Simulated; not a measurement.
Start from Nb in the bcc (W type) structure (space group Im-3m, No. 229; a = 3.303 Å).

Structures relaxed with r2SCAN, PAW, 500 eV (no spin-orbit coupling).

Base:

Simulated powder pattern, Mo Kα, λ = 0.71073 Å (kinematic, ideal powder, no thermal factors, no anomalous dispersion; the 8 strongest lines at most, above 2 %, up to 2θ = 40°):

| 2θ (°) | I/Imax (%) | hkl |
|---|---|---|
| 17.51 | 100 | (110) |
| 24.85 | 18 | (200) |
| 30.56 | 39 | (211) |
| 35.44 | 12 | (220) |
| 39.78 | 17 | (310) |

After one change:

Simulated powder pattern, Mo Kα, λ = 0.71073 Å (kinematic, ideal powder, no thermal factors, no anomalous dispersion; the 8 strongest lines at most, above 2 %, up to 2θ = 40°):

```tsv
2θ (°)	I/Imax (%)
16.85	100
23.92	19
29.41	40
34.09	13
38.26	17
```

Q: What was done to the base?
A) x(Zr) = 0.5, 4 atoms, Fd-3m
B) x(Zr) = 0.25, 4 atoms, P4/mmm
C) x(Zr) = 0.333, 3 atoms, I4/mmm
D) x(Zr) = 0.75, 4 atoms, Cmmm

A: A, x(Zr) = 0.5, 4 atoms, Fd-3m. Its volume per atom is 20.16 Å³ against 18.01 Å³, and its space group is Fd-3m (No. 227).

These are small ordered cells, not random alloys; other orderings at the same x differ. Stability against distortions was not tested. The final runs are not spin-polarised. An odd electron count without spin: Zr3Nb and ZrNb3. ZrNb and Zr3Nb have a high density of states at the Fermi level and may be magnetic at this level.
